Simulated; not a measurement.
GaP under load (space group I-4m2), PBEsol with spin-orbit coupling, rigid bands. Condition of this run: biaxial stress xx = yy = 1 GPa (compression positive) (the target of the relaxation). Band gap 1.35 eV, N_c = 2.59e19 cm⁻³ and N_v = 1.22e19 cm⁻³ at 300 K, conductivity masses along y (a = (0.00, 2.70, 2.74) Å; b = (2.70, 0.00, 2.74) Å; c = (2.70, 2.70, 0.00) Å) of 0.420 mₑ (electrons) and 0.418 mₑ (holes). Take k_BT = 0.02585 eV.

### Question
Find the intrinsic carrier density and the intrinsic Fermi level.

### Answer
n_i = √(N_c N_v) exp(−E_g/2k_BT) = 1.78e19 × exp(−26.11) = 8.1e7 cm⁻³. The level lies (k_BT/2) ln(N_v/N_c) = -10 meV from mid-gap (positive towards the conduction band). Each 0.1 eV added to the gap lowers n_i by a factor of 6.9.

### Question
What thermal injection velocity √(2k_BT/πm) limits a ballistic channel along the direction named?

### Answer
8.30e6 cm/s for electrons and 8.32e6 cm/s for holes, a ratio of √(m_h/m_e) = 0.998, for dilute carriers.

### Question
A film of it is 5 nm thick, with its normal along the direction named. Estimate the confinement energies in an infinite well.

### Answer
ħ²π²/(2m t²) = 0.376 eV·nm²/(m/mₑ × t²) gives 35.8 meV for electrons and 36.0 meV for holes, so the gap would widen to about 1.42 eV. Finite barriers and nonparabolic bands lower this, and with several valleys or bands the heaviest mass along the normal sets the lowest level, not this average.

Rigid bands with the computed gap; masses take one relaxation time for all states.
